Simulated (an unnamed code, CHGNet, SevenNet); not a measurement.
ZrAl3 (Pm-3m, No. 221, 4 atoms in the cell; start mp-569775; a measured phase of this formula has another space group): properties by level of theory

| level (code) | equilibrium lattice constant a (Å) | formation enthalpy (eV/atom) |
|---|---|---|
| CHGNet 0.3.0 | 4.105 | -0.550 |
| SevenNet-0 | 4.105 | ? |
| SevenNet-l3i5 | 4.107 | -0.498 |
| LDA (unnamed code) | 4.039 | -0.490 |
| PBE (unnamed code) | 4.106 | -0.462 |
| PBEsol (unnamed code) | 4.072 | ? |

Problem. Fill in the missing entries.

Solution. 
- SevenNet-0, formation enthalpy (eV/atom): -0.535
- PBEsol (unnamed code), formation enthalpy (eV/atom): -0.477

Caveats: the relaxation could not lower the start's symmetry, so the cell can be a saddle point above a distorted one (CHGNet 0.3.0, SevenNet-0, SevenNet-l3i5, LDA, PBE, PBEsol). The unnamed code's density-functional and Hartree–Fock values are scalar-relativistic unless marked +SOC, with PAW data made under PBE.

The computed numbers hold no vibrational or temperature effects.

A start named mp-… is a Materials Project structure, which need not be a measured phase.
